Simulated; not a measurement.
An OH-capped Si nanowire along [110], 8 atoms a period besides the caps, stretched and compressed along its axis from its relaxed period of 3.894 Å, atoms relaxed at each length.

Level of theory: PBE (plane waves to 420 eV, PAW). Mesh 1×1×8. No spin polarisation. Periodic along z alone, with about 11 Å of vacuum beside it. An idealised model, cut from the bulk lattice. Symmetry and one short period hold its shape; lower forms weren't sought, but at -3.0 % the atoms relaxed into one. That row therefore lies below the unstrained wire and isn't on the same elastic curve as the other four, which keep the starting form. Buckling under compression is shut out by symmetry and the short period. Energies are free energies at a Fermi–Dirac width of 0.02 eV, from the unstrained cell.

| strain (%) | energy (meV a period) | axial force (nN) | PBE gap (eV) |
|---|---|---|---|
| -3.0 | -155 | -2.85 | 1.25 |
| -1.5 | ? | ? | ? |
| 0.0 | 0 | 0.00 | 1.24 |
| +1.5 | +18 | +1.01 | 1.21 |
| +3.0 | ? | ? | ? |

**Question.** Some entries are withheld; supply them.

**Answer.** 
- +3.0, energy (meV a period): +72
- +3.0, axial force (nN): +1.95
- +3.0, PBE gap (eV): 1.16
- -1.5, energy (meV a period): +19
- -1.5, axial force (nN): -1.04
- -1.5, PBE gap (eV): 1.26
